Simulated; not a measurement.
1T (CdI2-type) Ta₂C, treated with PBE (plane waves, PAW).

Run with plane-wave cutoff 500 eV, scalar-relativistic PAW data made under PBE.

Computed at the level's own relaxed cell.

Problem. Estimate the equilibrium volume per atom, lattice parameter a and lattice parameter c that the calculation returns.

Solution. 
* **equilibrium volume per atom**: 13.96 Å³/atom
* **lattice parameter a**: 3.122 Å
* **lattice parameter c**: 4.962 Å

Note: the cell comes from a level without a dispersion term, which matters for the spacing of layers, chains or molecules.

Spin–orbit coupling is not included.

Computed values are for the static lattice.

The program is a quantum-chemistry and plane-wave code.
